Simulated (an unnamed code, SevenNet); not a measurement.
For Sr2Sb (I4/mmm, No. 139), the machine-learned potential SevenNet-0 (trained on PBE and PBE+U data) gives:

lattice parameter a: 5.023 Å
c axis length: 18.077 Å
enthalpy of formation: -0.897 eV/atom

### Question
What does r²SCAN in the unnamed code (PAW) give for the same quantities?

### Answer

- lattice constant a: 5.043 Å (rises by 0.4 %)
- lattice parameter c: 17.810 Å (decreases by 1.5 %)
- formation enthalpy: -1.054 eV/atom (moves by -0.157 eV/atom)

Changes are worked out from the printed values.

Unless a cell is named, each level is at its own relaxed cell (SevenNet-0 38.00, r²SCAN 37.75 Å³/atom).

Levels without +SOC leave out spin–orbit coupling, which shifts energies and cells of such heavy elements.

The unnamed code's density-functional and Hartree–Fock values are scalar-relativistic unless marked +SOC, with PAW data made under PBE.

The unnamed code is a program for electronic structure.
